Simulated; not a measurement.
Base system: Li2Se in the anti-fluorite structure (space group Fm-3m, No. 225; a = 6.006 Å). Axes: x, y, z lie along the cube axes.

Calculations: DFT with PBE, PAW potentials and a 420 eV plane-wave cutoff, no SOC.

Strains are applied to the cell and any free atomic positions relax; under biaxial strain the out-of-plane vector relaxes too.

One change was made to it. Results:

```json
[
 {"quantity": "hole mass", "base": "–", "after": "0.25 mₑ out of plane, 1.8 mₑ in plane (at Γ)"},
 {"quantity": "energy relative to the base (free energy F)", "base": "0 meV/atom", "after": "+3.7 meV/atom"}
]
```

### Question
Which change produced these results?
A. biaxial strain +2.08 %, plane normal [111], relaxed out of plane
B. biaxial strain +0.83 %, plane normal [111], relaxed out of plane
C. biaxial strain +1.67 %, plane normal [111], relaxed out of plane
D. biaxial strain +1.25 %, plane normal [111], relaxed out of plane

### Answer
A, biaxial strain +2.08 %, plane normal [111], relaxed out of plane. For comparison, the energy relative to the base in the other runs: biaxial strain +1.25 %, plane normal [111], relaxed out of plane gives +1.3 meV/atom; biaxial strain +0.83 %, plane normal [111], relaxed out of plane gives +0.6 meV/atom; biaxial strain +1.67 %, plane normal [111], relaxed out of plane gives +2.4 meV/atom.

The levels and masses belong to the bands next to the band gap. Masses are band curvatures over ±0.01 Å⁻¹ around the edge. Stability against distortions was not tested.
